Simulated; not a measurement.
Mn_Mo in monolayer 1H MoS2

The numbers are results of PBE, PAW (plane waves to 420 eV), not measurements. Cell and caveats: 48-site cell; 3×3×1 Γ-centred k-points; start: the Mo site; no Hubbard U; finite-size errors of tenths of an eV.

Neighbours after relaxation, in Å: of the Mn atom: S 2.28, S 2.28, S 2.32, S 2.32, S 2.32, S 2.32.

Formation energies E_f are those of the neutral cell. Chemical conditions: S-rich (Δμ(Mo) = -2.70 eV, Δμ(Mn) = -0.99 eV, bounded by MnS (R-3m); only phases computed here count, gases as isolated molecules at 0 K). Reference phases: Mn: fcc-type Mn, layered antiferromagnet, Mo: bcc Mo.

```csv
charge,moment (μB),point group,largest move off a lattice site (Å),"E_f, S-rich (eV)"
0,1.0,C2v,0.15,0.19
```

Point groups are those of the whole cell at tolerances of 0.03 and 0.1 Å ("near" where only the looser one holds); none is given for unsettled states.

All states together cost around 100 core-minutes (rough).
